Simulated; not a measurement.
Short convergence ladders for AlGaN2 (P3m1, 4 atoms in the cell)

```
CELL_PARAMETERS angstrom
      3.12955     0.00000     0.00000
     -1.56478     2.71027     0.00000
      0.00000     0.00000     5.07141
ATOMIC_POSITIONS crystal
  Al 0.00000 0.00000 0.99926
  Ga 0.66667 0.33333 0.49717
  N  0.66667 0.33333 0.11180
  N  0.00000 0.00000 0.62816
```

Base method: LDA (PW92), default PAW files made with PBE (plane waves).

Base settings: basis.ecutwfc = 30.9 Ry; kpoints.mp_grid.grid = 9 9 5; hamiltonian.xc = lda; hamiltonian.pseudopotentials = {kind: paw} (the program's default PAW files); scf.occupations.method = fixed.

The count of work is k-points × plane waves × bands × iterations; it is no time. 

**Zone-centre phonons against the cutoff**

In this ladder: phonons.method = dfpt; phonons.dielectric = true; phonons.rigid_motions = translations.

The mesh stays at the base's, so the ladder's end is converged at best in this setting alone.

Frequencies are those of the unrelaxed cell, without the LO-TO term of polar crystals.

Only quantities that move along the ladder and can be compared are tabulated.

ε∞ and Born charges come from denser meshes that the program picks itself.

| basis.ecutwfc | highest zone-centre frequency (cm⁻¹) | lowest optical frequency (cm⁻¹) | largest Born charge (mean of the diagonal) (e) | mean ε∞ |
|---|---|---|---|---|
| 15.4 Ry | 724.0 | 156.7 | 2.710 | 5.107 |
| 18.4 Ry | 724.4 | 167.8 | 2.668 | 5.060 |
| 21.7 Ry | 732.0 | 188.0 | 2.660 | 5.062 |
| 30.9 Ry | 710.4 | 185.4 | 2.654 | 5.061 |
| 37.1 Ry | 710.9 | 185.4 | 2.654 | 5.061 |

Coarsest basis.ecutwfc that holds the largest Born charge (mean of the diagonal) within 0.05 e of the last step, with all finer ones: 18.4 Ry; the step before is off by 0.056 e.

Coarsest basis.ecutwfc that holds the lowest optical frequency within 5 cm⁻¹ of the last step, with all finer ones: 21.7 Ry; the step before is off by 18 cm⁻¹.

Coarsest basis.ecutwfc that holds the highest zone-centre frequency within 10 cm⁻¹ of the last step, with all finer ones: 30.9 Ry; the step before is off by 21 cm⁻¹.

Two neighbours can agree and both be off: 15.4 Ry and 18.4 Ry differ by 0.4 cm⁻¹ in the highest zone-centre frequency, yet lie about 14 cm⁻¹ from the last step.

**The dielectric constant against the mesh**

In this ladder: dielectric = true; dielectric.field_mesh = kpoints.

Only quantities that move along the ladder and can be compared are tabulated.

| kpoints.mp_grid.grid | largest Born charge (mean of the diagonal) (e) | mean ε∞ |
|---|---|---|
| 3 3 2 | 2.632 | 4.614 |
| 4 4 2 | 2.643 | 4.791 |
| 5 5 3 | 2.650 | 4.946 |
| 8 8 4 | 2.654 | 5.045 |
| 12 12 6 | 2.654 | 5.061 |
| 18 18 10 | 2.654 | 5.062 |

Coarsest kpoints.mp_grid.grid that holds the mean ε∞ within 0.2 of the last step, with all finer ones: 5 5 3; the step before is off by 0.27.

Coarsest kpoints.mp_grid.grid that holds the largest Born charge (mean of the diagonal) within 0.005 e of the last step, with all finer ones: 5 5 3; the step before is off by 0.011 e.

**The size of a vacancy's supercell**

On AlGaN₂ (P3m1, 8 atoms in the cell), and larger cells.

In this ladder: scf.occupations.method = fermi_dirac; scf.occupations.width = 0.0037 Ry.

The cells are neutral and run without spin polarisation. A neutral Ga vacancy in a nitride tends to carry a magnetic moment, so these energies are those of the non-magnetic state, not of the ground state.

Steps: 2 x 1 x 1 supercell, one Ga atom taken out, nothing relaxed; 2 x 2 x 1 supercell, one Ga atom taken out, nothing relaxed; and so on, with the mesh thinned in proportion.

Only quantities that move along the ladder and can be compared are tabulated.

```csv
atoms,energy of the cell with the vacancy less the whole one (holds the removed atom on the program's zero: only its change counts) (eV),count of work / last
8,3715.414,0.14
16,3715.407,0.093
32,3715.534,0.23
48,3715.733,1.0
```

Smallest size that holds the energy of the cell with the vacancy less the whole one (holds the removed atom on the program's zero: only its change counts) within 0.1 eV: not settled: the last two steps still differ by 0.20 eV, over half the tolerance, so the ladder does not show it.

On the base run: the starting cell comes from a database of computed structures (which also holds hypothetical and non-ambient phases and stackings), without a prior relaxation at this level. Its lattice was rescaled by up to half a per cent.

Left out of this page: 1 run of the series outside the window shown, repeating another row's setting, or not comparable.

Keys are those of the program.
